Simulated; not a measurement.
**KMgF3, response to strain**

Consider KMgF$_{3}$ in the cubic perovskite structure (space group Pm-3m, No. 221; a = 3.991 Å).

Strains are applied to the cell and any free atomic positions relax.

The values are results of PBEsol (PAW, without spin-orbit coupling), not measurements.

| isotropic strain (%) | band gap (eV) |
|---|---|
| -3 | 7.82 |
| -2.4 | 7.67 |
| -1.8 | ? |
| -1.2 | 7.39 |
| -0.6 | 7.25 |
| 0 | 7.12 |

Question: Fit E_g = E₀ + Dε (ε in %) to the rows shown and predict the withheld row.

Answer: Least squares on the printed values gives E₀ = 7.11 eV, D = -234 meV per % of strain (largest residual 0.01 eV); this predicts 7.53 eV, and the run gives 7.53 eV, in agreement.

Stability against distortions was not tested.
